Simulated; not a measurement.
Defect: Ti vacancy in TiB2 (P6/mmm), neutral cell. Method: PBE, PAW (plane waves to 420 eV).

81-site cell at the relaxed PBE lattice, a 2×2×2 k-point mesh shifted by half a step along c, smearing 0.10 eV, spin-restricted, no finite-size correction. Energies are static. Forms of the defect that were not tried may lie lower.

Barriers: single points on a 3×3×3 k-point mesh shifted by half a step along c at the bands' geometries (they differ from the bands' own by up to 0.11 eV, and are uncertain by about as much).

A. one Ti atom jumps into the vacancy from a nearby Ti site; the atom moves 3.22 Å along (0.00, 0.00, -1.00) of the unit cell; the moving atom starts with neighbours 12 B at 2.38; 6 Ti at 3.03 Å and ends with 12 B at 2.38; 6 Ti at 3.03 Å; saddle order not checked, on a symmetry element.
B. one Ti atom jumps into the vacancy from a nearby Ti site; the atom moves 3.00 Å along (-0.99, 0.00, 0.00) of the unit cell; the moving atom starts with neighbours 4 B at 2.36, 4 B at 2.38, 4 B at 2.39; 2 Ti at 3.01, 2 Ti at 3.04, Ti at 3.07 Å and ends with 4 B at 2.36, 4 B at 2.38, 4 B at 2.39; 2 Ti at 3.01, 2 Ti at 3.04, Ti at 3.07 Å; saddle order not checked, on a symmetry element.

A band can be held on a symmetry element, so unchecked saddle points there may be too high.

Order them by forward barrier (lowest first) at the level PBE, PAW.

B (5.88 eV), A (8.48 eV)
